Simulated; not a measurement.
# Blue phosphorus tubes

Calculation: PBE (plane waves to 420 eV, PAW). Each body is periodic along its axis alone, with about 11 Å of vacuum beside it. Hypothetical models, rolled from the flat sheet. Each keeps the symmetry and period of its start, and lower forms weren't sought.

| body | diameter (Å) | x = 1/diameter² | energy over the flat sheet (meV/atom) |
|---|---|---|---|
| (6,0) | 6.77 | 0.0218 | 221 |
| (5,5) | 9.21 | 0.0118 | 84 |
| (10,0) | 10.71 | 0.0087 | withheld |
| (12,0) | 12.74 | 0.0062 | 46 |
| (7,7) | 12.77 | 0.0061 | 43 |
| (9,9) | 16.37 | 0.0037 | 26 |

Fit a straight line in x to the 5 rows given and predict the withheld one.

Bending a plate to a radius R costs an energy that goes as 1/R². Least squares through the means (x̄ = 0.0099, ȳ = 84.0) gives y = -23 + 10800 x, which misses the given rows by 20 meV/atom at most. The flat sheet (x = 0) lies at 0 by definition, not at -23: the narrow (6,0) tube costs more than the plate law allows and steepens the line, so its slope isn't the sheet's bending stiffness. At x = 0.0087 it predicts 71 meV/atom. The calculation gives 69 meV/atom, so the line is off by +2 meV/atom.
